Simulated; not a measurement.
Consider a periodic stack without vacuum, bcc W (1 1 0) on litharge SnO (0 0 1) (film strained to the substrate, started from cuts of the bulks and a machine-learned relaxation): substrate slab O18Sn18, film W24, surface cells [[-1, 2], [-1, -1]] and [[5, 3], [-2, 0]], film strained by -0.8 and +5.2 %, outermost planes Sn/Sn and W/W as cut, which need not be the usual terminations and can put a slab off its formula. Its start:

```xyz
60
Lattice="8.6492 0.0000 -0.0648 -1.7298 5.1895 0.0009 -0.4734 -1.3547 24.2840" Properties=species:S:1:pos:R:3 pbc="T T T"
O      2.5054     0.9483     2.1572
O      4.2957     4.3187     2.1036
O     -0.8332     2.4904     2.1756
O      1.6848     3.5539     2.1241
O      5.1595     1.7263     2.1548
O     -0.0135    -0.1169     2.1471
Sn     0.8189     1.7071     0.9281
Sn     4.2615    -0.0125     0.8598
Sn     5.9990     3.4411     0.8395
Sn     3.4412     2.6177     3.2030
Sn     6.8890     0.8349     3.1795
Sn    -0.0244     4.3125     3.2162
O      2.5547     0.8515     7.4707
O      4.2837     4.3155     7.4528
O     -0.9052     2.5837     7.4931
O      1.6903     3.4463     7.4703
O      5.1483     1.7203     7.4513
O     -0.0401    -0.0116     7.4944
Sn     0.8209     1.7158     6.3243
Sn     4.2787    -0.0119     6.3039
Sn     6.0087     3.4469     6.2833
Sn     3.4380     2.5903     8.6153
Sn     6.8989     0.8611     8.5946
Sn    -0.0215     4.3181     8.6375
O      2.8371     0.9387    12.8070
O      4.5630     4.3310    12.8192
O     -0.6329     2.7463    12.8452
O      1.9686     3.5321    12.8071
O      5.4762     1.7509    12.7988
O      0.1878     0.1445    12.8497
Sn     1.1093     1.8054    11.7590
Sn     4.5506     0.0556    11.7337
Sn     6.2910     3.5565    11.7203
Sn     3.7448     2.6543    14.0917
Sn     7.1518     0.9343    14.0043
Sn     0.2910     4.3572    14.0727
W     -0.1994     1.6615    16.4046
W      0.6167    -0.9476    16.4091
W      2.0609     3.3713    16.3661
W      2.9762     0.7853    16.3613
W      5.3042     2.4510    16.3572
W      6.1236    -0.1590    16.3448
W      7.7145    -0.5400    18.4762
W      6.8733     2.0473    18.4849
W      1.4070     1.1889    18.5044
W      0.5186     3.7936    18.5181
W      4.5596     0.3189    18.4844
W      3.6941     2.9139    18.4904
W      5.3129     2.4857    20.7051
W      6.1719    -0.1062    20.7153
W      0.6866    -0.9598    20.7349
W     -0.1473     1.6269    20.7274
W      2.1429     3.3741    20.7259
W      3.0164     0.7743    20.7326
W      4.6141     0.3538    22.8607
W      3.7559     2.9435    22.8571
W      6.9704     2.0314    22.8062
W      7.7832    -0.5761    22.8258
W      1.4504     1.2758    22.8572
W      0.5350     3.8541    22.8589
```

The start was prepared with a machine-learned potential, and the result is one local minimum, with the in-plane cell held and forces under 0.04 eV/Å; the film can end far from its bulk form.

Method: PBE (plane waves to 420 eV, PAW). Scalar-relativistic, without spin–orbit coupling; the runs are not spin-polarised. Its k-point mesh 3×5×1, Fermi–Dirac width 0.05 eV.

Predict the relaxed interface.

The interface area is 44.9 Å², the period is 24.42 Å and the gaps between the outermost planes at the two interfaces is 2.64 and 2.64 Å. The Sn–W contacts across the interfaces within 1.22 times the sum of covalent radii comes out as 10, mean 2.98 Å.
